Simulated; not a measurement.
Consider GaN in the zinc blende structure (space group F-43m, No. 216; a = 4.498 Å).

Perturbation: every Ga is replaced by B, then cell and atoms are relaxed.

Levels (PAW, earlier PAW set): r2SCAN (500 eV, without spin-orbit coupling); HSE06+SOC (420 eV, with spin-orbit coupling).

The geometry is relaxed with r2SCAN.

```
Item                                       Result
----------------------------  -------------------
r2SCAN valence-band top at Γ  0.00, 0.00, 0.00 eV
r2SCAN band gap                           4.99 eV
```

With HSE06+SOC at the same geometry, the valence-band top at Γ (three highest Kramers pairs, from the VBM) changes from 0.00, 0.00, 0.00 eV to 0.00, 0.00, -0.02 eV; the band gap grows by 0.79 eV (4.99 eV → 5.78 eV). The threefold valence maximum splits by Δso ≈ 22 meV.

Single points use the geometry relaxed with r2SCAN. The hybrid gap comes from the SCF mesh plus the semilocal run's edge points and a few special points and is an upper bound. Differences between runs with and without spin-orbit coupling are approximate. Stability against distortions was not tested. This is not the structure that GaN has at room temperature and ambient pressure.
